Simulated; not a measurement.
For TaN (P-6m2, No. 187, 2 atoms in the cell; start mp-1459; a measured phase of this formula has another space group), PBE-D3(BJ) (plane waves, PAW) gives:

```
Property             Result
------------------  -------
lattice constant a  2.928 Å
c axis length       2.881 Å
```

Task: What does r²SCAN0 (PAW) give for the same quantities?

Result: 
- lattice constant a: 2.922 Å (falls by 0.2 %)
- lattice parameter c: 2.871 Å (decreases by 0.3 %)

Changes are worked out from the printed values.

Unless a cell is named, each level is at its own relaxed cell (PBE-D3(BJ) 10.70, r²SCAN0 10.62 Å³/atom).

Levels without +SOC leave out spin–orbit coupling, which shifts energies and cells of such heavy elements.

Caveats: the relaxation could not lower the start's symmetry, so the cell can be a saddle point above a distorted one (PBE-D3(BJ), r²SCAN0). The program's density-functional and Hartree–Fock values are scalar-relativistic unless marked +SOC, with PAW data made under PBE.

A start named mp-… is a Materials Project structure, which need not be a measured phase.
